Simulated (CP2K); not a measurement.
Band structure of GeSe (Pnma, 8 atoms in the cell).

```xyz
8
Lattice="11.3686 0.0000 0.0000 0.0000 3.8251 0.0000 0.0000 0.0000 4.7110" Properties=species:S:1:pos:R:3 pbc="T T T"
Ge     1.4677     0.9563     0.5606
Ge     9.9009     2.8688     4.1504
Ge     4.2166     2.8688     2.9161
Ge     7.1520     0.9563     1.7949
Se     9.6551     0.9563     2.4284
Se     1.7135     2.8688     2.2826
Se     7.3978     2.8688     0.0729
Se     3.9708     0.9563     4.6381
```

Method: CP2K 2026.2 with PBE, GPW, DZVP-MOLOPT-SR-GTH basis, GTH-PBE potentials (GTH_POTENTIALS).

Settings: CUTOFF = 400 Ry; REL_CUTOFF = 50 Ry; KPOINTS/SCHEME = MONKHORST-PACK 1 3 3; XC_FUNCTIONAL = PBE; Ge/BASIS_SET = DZVP-MOLOPT-SR-GTH-q4; Ge/POTENTIAL = GTH-PBE-q4; Se/BASIS_SET = DZVP-MOLOPT-SR-GTH-q6; Se/POTENTIAL = GTH-PBE-q6; METHOD = GPW; EPS_DEFAULT = 1e-11; EXTRAPOLATION = USE_GUESS; NGRIDS = 4; SCF_GUESS = ATOMIC; EPS_SCF = 1e-06.

The starting cell comes from a database of computed structures (which also holds hypothetical and non-ambient phases and stackings), without a prior relaxation at this level. Its lattice was rescaled by a random factor within 2.5 % of one. Values carry the incompleteness of an atom-centred basis.

Question: Predict the gap along the standard path and the places of the band edges.

Answer: The gap along the path is 0.91 eV, direct at Γ to within 0.01 eV. Another conduction valley lies within 0.1 eV, so the order of the valleys is not sure.

Levels in eV from the top of the valence band on the SCF mesh, bands 17 to 21:
| point | 17 | 18 | 19 | 20 | 21 |
|---|---|---|---|---|---|
| Γ | -1.31 | -0.94 | -0.80 | 0.00 | 0.91 |
| X | -1.64 | -1.64 | -1.30 | -1.30 | 1.00 |
| S | -1.76 | -1.76 | -1.31 | -1.31 | 2.84 |
| Y | -1.01 | -1.01 | -0.49 | -0.49 | 1.41 |
| Z | -1.49 | -1.49 | -0.39 | -0.39 | 2.09 |
| U | -1.63 | -1.63 | -1.63 | -1.63 | 1.44 |
| R | -1.33 | -1.33 | -1.33 | -1.33 | 2.70 |
| T | -0.76 | -0.76 | -0.54 | -0.54 | 1.45 |

Higher empty bands are left out: an atom-centred basis made for the valence describes them poorly.
